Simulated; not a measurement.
An H-capped Ge nanowire along [110], 6 atoms a period besides the caps, off equilibrium:

```yaml
crystal:
  lattice:
    - [18.00000, 0.00000, 0.00000]
    - [0.00000, 17.50000, 0.00000]
    - [0.00000, 0.00000, 4.07294]
  atoms:
    - { symbol: Ge, position: [0.38686, 0.45886, 0.00000] }
    - { symbol: Ge, position: [0.38686, 0.54114, 0.50000] }
    - { symbol: Ge, position: [0.50000, 0.37657, 0.00000] }
    - { symbol: Ge, position: [0.50000, 0.62343, 0.50000] }
    - { symbol: Ge, position: [0.61314, 0.45886, 0.00000] }
    - { symbol: Ge, position: [0.61314, 0.54114, 0.50000] }
    - { symbol: H, position: [0.31701, 0.40805, 0.00000] }
    - { symbol: H, position: [0.31701, 0.59195, 0.50000] }
    - { symbol: H, position: [0.50000, 0.32576, 0.69128] }
    - { symbol: H, position: [0.50000, 0.32576, 0.30872] }
    - { symbol: H, position: [0.50000, 0.67424, 0.19128] }
    - { symbol: H, position: [0.50000, 0.67424, 0.80872] }
    - { symbol: H, position: [0.68299, 0.40805, 0.00000] }
    - { symbol: H, position: [0.68299, 0.59195, 0.50000] }
```

These are PBE (plane waves to 420 eV, PAW) values and carry that method's errors. Mesh 1×1×8. No spin polarisation. Periodic along z alone, with about 11 Å of vacuum beside it. An idealised model, cut from the bulk lattice. Values not marked SOC lack spin–orbit coupling. Fermi–Dirac width 0.02 eV.

**Question.** What forces act on the atoms (eV/Å, in the order given)?

**Answer.** 
```csv
atom,Fx,Fy,Fz
Ge1,0.453,0.343,0.000
Ge2,0.453,-0.343,0.000
Ge3,0.000,0.535,0.000
Ge4,0.000,-0.535,0.000
Ge5,-0.453,0.343,0.000
Ge6,-0.453,-0.343,0.000
H7,-0.172,-0.116,0.000
H8,-0.172,0.116,0.000
H9,0.000,-0.079,0.149
H10,0.000,-0.079,-0.149
H11,0.000,0.079,0.149
H12,0.000,0.079,-0.149
H13,0.172,-0.116,0.000
H14,0.172,0.116,0.000
```
